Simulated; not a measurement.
## Si on the Ta site (Si_Ta) (epsilon TaN host)

Calculation: PBE, PAW (plane waves to 420 eV). Details: 72-site cell; 4×4×4 Γ-centred k-points; start: the Ta(2) site; no spin–orbit coupling; finite-size errors of tenths of an eV; the relaxation kept the symmetry of the starting site; flagged in the runs: a host that isn't quite at rest in this cell.

Neighbours after relaxation, in Å: of the Si atom: N 2.07, N 2.07, N 2.07, N 2.07, N 2.07, N 2.07.

Formation energies E_f are those of the neutral cell. Chemical conditions: N-richest allowed (Δμ(Ta) = -1.66 eV, Δμ(Si) = -1.59 eV, bounded by Ta3N5 (Cmcm), beta Si3N4; only phases computed here count, gases as isolated molecules at 0 K); Ta-richest allowed (Δμ(Ta) = -0.41 eV, Δμ(Si) = -0.86 eV, bounded by Ta2N (P-31m), Ta2Si (I4/mcm); only phases computed here count, gases as isolated molecules at 0 K). Reference phases: Si: silicon, Ta: bcc Ta.

```json
[
 {"charge": "0", "moment (μB)": "not spin-polarised", "point group": "C3h", "largest move off a lattice site (Å)": "0.10", "E_f, N-richest allowed (eV)": "4.42", "E_f, Ta-richest allowed (eV)": "4.94"}
]
```

Point groups are those of the whole cell at tolerances of 0.03 and 0.1 Å ("near" where only the looser one holds); none is given for unsettled states.

Flagged in the runs: a host that isn't quite at rest in this cell.

All states together cost roughly 26 core-minutes.
